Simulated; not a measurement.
Consider a (110) superlattice of 7 layers of CuBr and 7 of CuI (both in the zinc blende type), in-plane lattice that of InP; the cell holds Cu14Br7I7. Offsets are the edge of CuI less that of CuBr.

All values below come from PBE (plane waves to 420 eV, PAW). Scalar-relativistic, without spin–orbit coupling; PBE gaps are too small against experiment; with elements this heavy it can move edges by tenths of an eV. Its k-point mesh 6×4×1, Fermi–Dirac width 0.01 eV.

Predict its period, gap and band alignment.


| Item | Result |
|---|---|
| period | 28.94 Å |
| in-plane lattice vector | 4.215 Å |
| strain of bulk CuBr held on this lattice, in plane and along the normal | +4.15 and +4.07 %, then -4.03 % |
| strain of bulk CuI held on this lattice, in plane and along the normal | -1.96 and -2.04 %, then +1.73 % |
| PBE gap of the superlattice over the mesh and listed points off it | 0.54 eV |
| valence offset, CuI less CuBr (PBE) | +0.08 eV |
| conduction offset, CuI less CuBr (PBE) | +0.89 eV |
| alignment (PBE) | type II (staggered) |
